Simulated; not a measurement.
# PtGe with two functionals, tensor shear ε_xz = +0.36 %

Take PtGe (space group Pnma, No. 62; a = 5.8187 Å, b = 3.7571 Å, c = 6.1752 Å) as the base. Axes: x, y, z lie along a, b, c of the conventional cell.

(Cell as relaxed with PBE.)

Levels (PAW): PBE (420 eV, no spin-orbit coupling); r2SCAN (500 eV, scalar-relativistic without spin-orbit coupling).

Each level relaxes its own structure.

```tsv
base	PBE	r2SCAN
volume per atom	16.87 Å³	16.42 Å³
band gap	zero	zero
```

One thing is altered: tensor shear ε_xz = +0.36 % (engineering shear γ = 0.0072), atoms relaxed at fixed cell.

| quantity | PBE | r2SCAN |
|---|---|---|
| energy relative to the base (free energy F) | +0.2 meV/atom | [?] |
| shortest interatomic distance | 2.502 Å | [?] |
| band gap | zero | [?] |
| pressure (mean of the normal stresses, compression positive) | 0.0 GPa | [?] |

Question: Predict the r2SCAN column.

Answer: 
- energy relative to the base (free energy F), r2SCAN: +0.2 meV/atom
- shortest interatomic distance, r2SCAN: 2.474 Å
- band gap, r2SCAN: zero
- pressure (mean of the normal stresses, compression positive), r2SCAN: 0.0 GPa

PBE's shortest interatomic distance lies 0.028 Å above r2SCAN's (1.1 %); the two agree on the energy relative to the base, band gap and pressure. Neither level is exact; r2SCAN is the comparison here, not a measurement.

Without a gap, meshes like the base's 8×12×8 leave anisotropic stresses uncertain by several tenths of a GPa, and small strain energies with them. The cells carry an imposed strain or load. No phonon test of stability was made. All final runs are without spin polarisation.
